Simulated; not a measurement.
**Pb: point defects**

Start from a 12-atom supercell of Pb in the fcc (Cu type) structure (space group Fm-3m, No. 225; a = 4.991 Å) at its relaxed geometry.

One neutral defect a cell, atoms relaxed at fixed cell.

Method: r2SCAN (plane waves to 500 eV, PAW, no SOC).

```json
[
 {"case": "perfect supercell", "pressure": "0.1 GPa", "largest displacement of a host atom from its site in the perfect cell": "–"},
 {"case": "Pd started near a Pb site, relaxed far off it (arrangement B)", "pressure": "-0.7 GPa", "largest displacement of a host atom from its site in the perfect cell": "1.23 Å"},
 {"case": "Pd on a Pb site, symmetric start (arrangement A)", "pressure": "-2.2 GPa", "largest displacement of a host atom from its site in the perfect cell": "0.28 Å"},
 {"case": "Ge on a Pb site", "pressure": "[?]", "largest displacement of a host atom from its site in the perfect cell": "[?]"}
]
```

Complete the table.


- Ge on a Pb site, pressure: -0.6 GPa
- Ge on a Pb site, largest displacement of a host atom from its site in the perfect cell: 0.43 Å

In so small a cell the defect repeats every few ångströms: this is an ordered compound, not a dilute defect. Defects with a symmetric start kept the site's symmetry and may sit on a saddle; the others started slightly shaken. All final runs are without spin polarisation.

The program is an electronic-structure code.
